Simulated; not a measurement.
The reference is SnTe in the rock salt structure (space group Fm-3m, No. 225).

```xyz
2
Lattice="0.0000 3.2046 3.2046 3.2046 0.0000 3.2046 3.2046 3.2046 0.0000" Properties=species:S:1:pos:R:3 pbc="T T T"
Sn     0.0000     0.0000     0.0000
Te     3.2046     3.2046     3.2046
```

Cartesian axes are those of the cell as printed.

Level of theory: PBE (PAW; 420 eV plane waves; no spin-orbit coupling).

Base values:

```
Quantity            Value
---------------  --------
Band gap          0.05 eV
Volume per atom  32.91 Å³
```

Perturbation: biaxial strain +3.00 %, plane normal [001], relaxed out of plane (Cartesian); in-plane vectors clamped, the third vector and the atoms free.

Problem. Predict the new band gap.

Solution. The band gap goes up by 0.11 eV (0.05 eV → 0.16 eV).

Problem. Predict the new volume per atom.

Solution. The volume per atom increases by 1.94 Å³, from 32.91 Å³ to 34.85 Å³.

Spin-orbit coupling, missing from the scalar runs, can matter with Te. Whether these cells are dynamically stable was not tested. The zero or small gap of SnTe can change with the level of theory.
